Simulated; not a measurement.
Consider a (111) superlattice of 4 double layers of MgSe and 5 of ZnTe (both in the zinc blende type), in-plane lattice that of ZnTe; the cell holds Mg4Se4Zn5Te5 (MgSe held in this type, which need not be the stable form). The two interfaces are unlike (Zn–Se bonds cross one, Mg–Te bonds the other) and can differ in offset; a single value is given for the pair. Offsets are the edge of ZnTe less that of MgSe. Slopes are taken along the normal, in the direction from cation to anion in the bonds parallel to it.

All values below come from PBE (plane waves to 420 eV, PAW). Scalar-relativistic, without spin–orbit coupling; with elements this heavy it can move edges by tenths of an eV. Its k-point mesh 6×6×1, Fermi–Dirac width 0.01 eV.

### Question
Predict its period, strain, gap, potential slopes and valence offset.

### Answer
```
Quantity                                                                                 Value
-----------------------------------------------------------------------  ---------------------
period                                                                                 31.46 Å
in-plane lattice vector                                                                4.370 Å
strain of bulk MgSe held on this lattice, in plane and along the normal  +3.09 %, then -2.31 %
PBE gap of the superlattice over the mesh and listed points off it                     0.77 eV
slope of the mean potential energy in MgSe                                      +1.6 MV/cm × e
slope of the mean potential energy in ZnTe                                      +0.2 MV/cm × e
valence offset, ZnTe less MgSe (PBE)                                                  +1.07 eV
```
